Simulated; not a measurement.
## Amorphous Si$_{20}$P$_{2}$O$_{45}$

The cell was made by melting and quenching with the CHGNet potential and then relaxed with DFT. O atoms were pushed apart under 1.9 Å during the dynamics, to hinder bonds among them. The hot cell started wider than the set density and was brought back towards it in steps. It is the lowest in DFT energy of 2 quenches. It is a model cell: composition and starting density were chosen by hand, and all elements were melted together. No dispersion term was used.

Methods: PBE, scalar-relativistic without spin-orbit coupling; r2SCAN, scalar-relativistic without spin-orbit coupling; HSE06, scalar-relativistic without spin-orbit coupling. Geometry, pressure, stress and energy are those of the PBE run. Its sampling: a 2×2×2 Γ-centred mesh; Fermi-Dirac width 0.02 eV; no spin polarisation. Other functionals are single points at the zone centre (r2SCAN at 500 eV; exact exchange cut at the cell's faces), free to take moments where seeds were set. At PBE the levels at the filled edge of the gap are localised (band-tail or defect states), and the nearest spread-out levels lie 5.2 eV apart at the zone centre.

The number of atoms in the cell is 67 and the density (held, not predicted) is 2.15 g/cm³. The volume per atom comes out as 15.45 Å³ and the pressure on a 2×2×2 Γ-centred mesh is -0.11 GPa. The largest force and stress component on that mesh (the relaxation ran on the zone centre alone) is 0.04 eV/Å and 3.7 GPa, the energy relative to alpha cristobalite + P2O5 (Fdd2) (lowest mix at this level among the phases computed, not always the ambient ones) comes out as 0.097 eV/atom and the level gap on a 2×2×2 Γ-centred mesh (PBE) is 4.42 eV. The level gap at the zone centre (PBE) comes out as 4.43 eV, the level gap at the zone centre (r2SCAN) comes out as 5.14 eV and the level gap at the zone centre (HSE06) is 6.25 eV.

Bonds are counted up to Si-Si 2.60 Å, Si-P 2.55 Å, Si-O 1.94 Å, P-P 2.50 Å, P-O 2.08 Å, O-O 1.58 Å. Two cations that share two anions don't count as bonded, nor two that share one unless they lie closer than Si-Si 2.38 Å, Si-P 2.33 Å, P-P 2.29 Å.

```json
{
 "Mean coordination of Si by anions": "4.05 (19 with 4, 1 with 5)",
 "Mean coordination of P by anions": "4.00 (2 with 4)",
 "Mean coordination of O": "1.98 (1 with 1, 44 with 2)",
 "Mean Si-O bond": "1.645 Å (spread 0.036 Å, 81 counted)",
 "Mean P-O bond": "1.555 Å (spread 0.056 Å, 8 counted)"
}
```

Its density started from a set value of 2.15 g/cm³. The quench (nominally 140 K/ps over its main leg) was far faster than any real one, so the model tends to hold more defects than a real film. Values belong to this one cell and scatter from quench to quench. The volume was held where the preparation left it, at a PBE pressure of -0.1 GPa (tension). Stress components on the final sampling reach 3.7 GPa.
